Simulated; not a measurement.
Start of a relaxation of (Zn,Mg,Cd)O alloy cell Cd4Mg5Zn7O16 (wurtzite start), prepared with a machine-learned potential:

```xyz
32
Lattice="6.7905 -0.0008 -0.0001 -3.3960 5.8846 -0.0011 -0.0002 -0.0021 10.7760" Properties=species:S:1:pos:R:3 pbc="T T T"
Zn     0.0109     1.9444     0.0359
Cd     0.0061     1.9746     5.3159
Mg    -1.7065     4.9052     0.0231
Mg    -1.7102     4.9079     5.3240
Cd     3.3876     1.9741    -0.0294
Cd     3.3890     1.9706     5.3836
Zn     1.7164     4.8926     0.0317
Zn     1.7186     4.8995     5.3077
Zn     1.7010     0.9526     2.6175
Zn     1.6731     0.9541     8.1188
Zn     0.0012     3.9570     2.6146
Cd     0.0088     3.9453     8.1030
Mg     5.0873     0.9518     2.6147
Mg     5.1129     0.9393     8.1260
Mg     3.3762     3.9410     2.6723
Zn     3.3859     3.9677     8.0670
O     -0.0143     1.9594     2.0658
O     -0.0101     1.8278     7.5454
O     -1.7272     4.8816     2.0206
O     -1.8044     4.9706     7.3419
O      3.4025     1.9814     2.2020
O      3.4066     1.9521     7.6676
O      1.7118     4.8982     2.0346
O      1.8078     4.9793     7.3438
O      1.7063     0.8301     4.5918
O      1.5778     0.8868    10.1246
O     -0.0090     4.0748     4.6616
O     -0.0081     3.9204    10.3350
O      5.0826     0.8442     4.5826
O      5.2131     0.8961    10.1211
O      3.4084     4.0519     4.6625
O      3.4085     4.0759    10.0794
```

These are PBE (plane waves to 420 eV, PAW) values and carry that method's errors. No spin–orbit coupling. Its k-point mesh 4×4×2, Fermi–Dirac width 0.01 eV.

Held fixed: nothing of the cell; free forces relaxed under 0.03 eV/Å.

### Question
What does it relax into, and how much energy is released?

### Answer
The energy falls by 0.039 eV, and the end has space group P1.

```xyz
32
Lattice="6.7227 -0.0012 0.0002 -3.3624 5.8674 -0.0141 0.0004 -0.0256 10.8085" Properties=species:S:1:pos:R:3 pbc="T T T"
Zn     0.0093     1.9351     0.0368
Cd     0.0023     1.9717     5.3381
Mg    -1.6971     4.8938     0.0217
Mg    -1.6955     4.8978     5.3243
Cd     3.3524     1.9788    -0.0513
Cd     3.3576     1.9632     5.4340
Zn     1.6953     4.8735     0.0256
Zn     1.6990     4.8793     5.3212
Zn     1.6803     0.9483     2.6327
Zn     1.6634     0.9239     8.1400
Zn    -0.0075     3.9340     2.6157
Cd     0.0171     3.9152     8.1277
Mg     5.0283     0.9398     2.6306
Mg     5.0819     0.9104     8.1538
Mg     3.3360     3.9162     2.6813
Zn     3.3623     3.9388     8.0770
O     -0.0180     1.9492     2.0651
O      0.0006     1.8150     7.5460
O     -1.7214     4.8669     2.0164
O     -1.7712     4.9355     7.3356
O      3.3637     1.9709     2.1770
O      3.3861     1.9266     7.6895
O      1.6895     4.8777     2.0283
O      1.7896     4.9436     7.3485
O      1.6923     0.8360     4.6094
O      1.5654     0.8556    10.1477
O     -0.0116     4.0495     4.6585
O     -0.0143     3.8782    10.3518
O      5.0279     0.8347     4.5988
O      5.1596     0.8580    10.1493
O      3.3740     4.0178     4.6692
O      3.3724     4.0388    10.0909
```
